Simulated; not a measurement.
Surface energy of the (100) surface of zinc-blende InSb in its 1x1 cell (cut with top plane In, bottom plane Sb), relaxed from an ideal cut (the real face may reconstruct), with unlike faces, outermost plane spacing 1.66 Å in the ideal cut, from a spin-polarised start, worked from total energies, which count from the potentials' own zero.

All values below come from PBE (plane waves to 420 eV, PAW).

Model: 8-atom slab, In4Sb4, 11.6 Å thick at the start, 6x6x1 mesh, Fermi-Dirac 0.025 eV, dipole correction, all atoms relaxed; symmetry of the start imposed; spin-polarised from one start with parallel moments (other orders not tried), no spin-orbit, no U. The slab shows no gap over 0.04 eV on its mesh. The starting moment vanished.

```json
[
 {"quantity": "slab, In4Sb4", "value": "-48327.8439 eV"},
 {"quantity": "bulk cell, InSb, on the slab's in-plane mesh", "value": "-12082.5797 eV"},
 {"quantity": "area of one face", "value": "22.028 Å²"}
]
```

**Question.** What surface energy follows, as the mean over the slab's two faces?

**Answer.** the slab holds N = 4 bulk cells, so E(slab) − N·E(bulk) = 2.475 eV. Divided by 2A = 44.06 Å² this is 56.2 meV/Å², and with 1 eV/Å² = 16.02 J/m², γ = 0.90 J/m².
